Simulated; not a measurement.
Cost and result by functional for the adsorption energy of NH2 on monolayer 1H MoS2, one in a 3x3 cell, started at the site 'bridge S-S (span 3.2 Å)', in the program (plane waves, PAW). Single points on the PBE structure, on one kind of machine; costs are rough ratios of the slab run's core time (references not counted) to the cheapest single point. r2SCAN's cost holds its higher cutoff (500 against 420 eV). Differences are taken against r2SCAN for comparison alone: no measured value is at hand, so the table doesn't rank accuracy. The points keep PBE's geometry, so the relaxation of a polaron and the settling of charge on one site are left out.

Host crystal: monolayer 1H MoS2, with a band gap (PBE, scalar-relativistic without spin-orbit coupling).

Set-up: 30 atoms; mesh 2x2x1; 0.01 eV smearing; dipole correction on; 1 atoms held, the rest relaxed; no symmetry held; spin-polarised, ending with about 1.0 μB a cell; orders that need a larger cell were not tried, no spin-orbit, no U, no dispersion correction. At the end it is bonded to S. In PBE it is, or lies within 0.03 eV of, the lowest of the starts that converged. These notes are the PBE run's. RPBE: The program's check for a lower electronic state was not made. r2SCAN: The program's check for a lower electronic state was not made. Adsorption energies are against NH3(g) − ½ H2(g). A negative adsorption energy means that the adsorbate is more stable on the surface than in its reference.

| functional | relative cost | adsorption energy (eV) | less r2SCAN (eV) |
|---|---|---|---|
| RPBE | 1 | 2.68 | 0.14 |
| r2SCAN | 2 | 2.54 | 0.00 |
| PBE (the relaxed run's value) | – | 2.54 | -0.01 |

The values span 0.15 eV, while the single points' costs differ by a factor of roughly 2. Differences are of unrounded values.

The program is a quantum-chemistry and plane-wave code.
